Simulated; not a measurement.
## BP-ML (1×1) on ZnO-ML (1×1), started at antiparallel, no shift (BP-ML is planar boron phosphide; facing B atop O and P atop Zn, held by symmetry; ZnO-ML and BP-ML a predicted or substrate-bound sheet, here free; layers strained to one cell)

Values marked by level come from PBE+D3(BJ) (plane waves to 420 eV, PAW); PBE+D3(BJ) with spin-orbit coupling (plane waves to 420 eV, PAW); HSE06 (plane waves to 420 eV, PAW). Geometries and values that name no level are of the first. Values not marked SOC have no spin–orbit coupling; PBE gaps are too small against experiment. Its k-point mesh 12×12×1, Fermi–Dirac width 0.01 eV. HSE06 ran on meshes of its own (9×9×1); its edges and gaps are taken over the mesh and over extra points off it, mostly where PBE has its edges. A dipole correction is on.

- gap between facing atomic planes = 3.30 Å
- step of the vacuum level across the stack (top less bottom) = -0.33 eV
- in-plane strain of BP-ML against the same sheet relaxed alone = +2.0 %
- interaction energy of the frozen layers = -18.7 meV/Å²
- interaction energy without the D3 term at this geometry = +2.1 meV/Å²
- PBE gap over the mesh and listed points off it = 0.77 eV, indirect (lowest direct gap 1.13 eV)
- valence and conduction edges under the vacuum level of the lower face = 5.27 and 4.50 eV
- HSE06 gap at the same geometry = 1.66 eV
- PBE+SOC gap at the same geometry = 0.73 eV
- valence and conduction offsets, upper less lower, from the shift of the potential inside the sheets = -0.29 and -1.00 eV
- pair of offsets from the separate layers' vacuum levels = -0.14 and -0.85 eV
- alignment = type II (staggered)

```
CELL_PARAMETERS angstrom
      3.27111     0.00000     0.00000
     -1.63556     2.83287     0.00000
      0.00000     0.00000    21.35000
ATOMIC_POSITIONS crystal
  Zn 0.33333 0.66667 0.42299
  O  0.66667 0.33333 0.42148
  B  0.66667 0.33333 0.57771
  P  0.33333 0.66667 0.57782
```
